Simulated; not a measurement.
# Formation energy of ScPd (CsCl type, Pm-3m) from the elements: levels of theory

We look at the formation energy of ScPd (CsCl type, Pm-3m) from the elements. Reaction: Sc (hcp) + Pd (fcc) → ScPd (CsCl type). A negative value means that the right-hand side lies lower. The value is per atom of the solid.

ScPd (CsCl type, Pm-3m), 2 atoms in the cell. Conventional cell: a = b = c = 3.3149 Å, α = β = γ = 90.00°.

The program with PAW potentials; structures come from PBE relaxations, nuclei static, no net charge. The program runs with its PAW set soft_1. Other levels take these structures, unless marked own geometry. The lattices are those relaxed with PBE, so at other levels the solids can be strained, which adds to the spread. A dispersion term (D3(BJ), or D4 for r2SCAN) was computed beside these levels and is taken off wherever the name lacks it. Space groups of crystals are read within 0.01 Å.

```tsv
Method	value (eV/atom)
PBE	-0.89
PBE+D3(BJ)	-0.91
LDA	-0.93
PBEsol	-0.90
RPBE	?
r2SCAN+D4	-0.94
r2SCAN (own geometry)	-0.93
```

**Question.** Fill in the missing entries.

**Answer.** 
- RPBE, value (eV/atom): -0.88

The levels shown span 0.06 eV/atom, from r2SCAN+D4 (-0.94) to RPBE (-0.88).

Rough cost of one single point on Sc (hcp), against PBEsol's on the same shared machine and with each level's own mesh and cutoff: r2SCAN within a factor of 2.
